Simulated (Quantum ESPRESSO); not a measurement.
Predicting one run from its neighbours: the pressure against the volume, In2O3 (Ia-3, 40 atoms in the cell)

```
CELL_PARAMETERS angstrom
      5.08836     5.08836     5.08836
     -5.08836     5.08836     5.08836
     -5.08836    -5.08836     5.08836
ATOMIC_POSITIONS crystal
  In 0.75000 0.53402 0.21598
  In 0.25000 0.46598 0.78402
  In 0.25000 0.96598 0.28402
  In 0.75000 0.03402 0.71598
  In 0.46598 0.28402 0.25000
  In 0.53402 0.71598 0.75000
  In 0.03402 0.21598 0.75000
  In 0.96598 0.78402 0.25000
  In 0.78402 0.75000 0.53402
  In 0.21598 0.25000 0.46598
  In 0.71598 0.25000 0.96598
  In 0.28402 0.75000 0.03402
  In 0.50000 0.50000 0.50000
  In 0.00000 0.00000 0.50000
  In 0.00000 0.50000 0.00000
  In 0.50000 0.00000 0.00000
  O  0.76474 0.77215 0.77261
  O  0.23526 0.22785 0.22739
  O  0.73526 0.99213 0.96311
  O  0.26474 0.00787 0.03689
  O  0.45524 0.50787 0.72739
  O  0.54476 0.49213 0.27261
  O  0.04476 0.72785 0.53689
  O  0.95524 0.27215 0.46311
  O  0.00787 0.53689 0.23526
  O  0.99213 0.46311 0.76474
  O  0.22785 0.72739 0.26474
  O  0.77215 0.27261 0.73526
  O  0.27215 0.96311 0.54476
  O  0.72785 0.03689 0.45524
  O  0.49213 0.77261 0.95524
  O  0.50787 0.22739 0.04476
  O  0.22739 0.54476 0.99213
  O  0.77261 0.45524 0.00787
  O  0.03689 0.95524 0.77215
  O  0.96311 0.04476 0.22785
  O  0.27261 0.23526 0.72785
  O  0.72739 0.76474 0.27215
  O  0.46311 0.26474 0.50787
  O  0.53689 0.73526 0.49213
```

Method: PBEsol, GBRV 1.5 ultrasoft (PBESOL) pseudopotentials (plane waves; Quantum ESPRESSO).

Base settings: ecutwfc = 40 Ry; ecutrho = 200 Ry; occupations = fixed; potentials = {In: in_pbesol_v1.4.uspp.F.UPF, O: o_pbesol_v1.2.uspp.F.UPF}; K_POINTS = automatic 2 2 2 0 0 0; nbnd = 178; conv_thr = 1e-10 Ry.

The starting cell comes from a database of computed structures (which also holds hypothetical and non-ambient phases and stackings), without a prior relaxation at this level.

Murnaghan's equation with B′ set to 4 (a common value, assumed and not fitted) makes the pressure a straight line in x = (V₁/V)⁴, here with V₁ = 13.174 Å³/atom: P = a + b·x. The rows are the cell shown with its lattice scaled (for instance lattice scaled by 0.97, lattice scaled by 0.985, lattice scaled by 1.015, lattice scaled by 1.03); fractional positions and shape were held. Pulay stress at this cutoff, if any, shifts all pressures roughly alike and V₀ with them.

| volume (Å³/atom) | (V₁/V)⁴ | pressure (GPa) |
|---|---|---|
| 14.396 | 0.7013 | -13.84 |
| 13.776 | 0.8363 | -8.86 |
| 13.174 | 1.0000 | -2.53 |
| 12.590 | 1.1989 | ? |
| 12.024 | 1.4410 | 15.36 |

Task: Fit the line to the 4 rows given and predict the withheld one.

Result: Means: x̄ = 0.99465, ȳ = -2.4675. Σ(x − x̄)(y − ȳ) = 12.31 and Σ(x − x̄)² = 0.3104, so b = 39.65 and a = ȳ − b·x̄ = -41.905; P = 0 at x₀ = −a/b = 1.0569, so V₀ = V₁·x₀^(−1/4) = 12.99 Å³/atom and B₀ = 4·b·x₀ = 168 GPa (for B′ = 4 and held positions). The largest residual of the fitted rows is 0.27. At x = 1.1989 the line gives 5.63 GPa. The run gave 5.43 GPa, a miss of 0.20 GPa. The rows were chosen because the form fits them, the withheld one included, so this shows the method and is no test of the form.

Left out of this page: 5 runs of the series outside the window shown, repeating another row's setting, or not comparable.
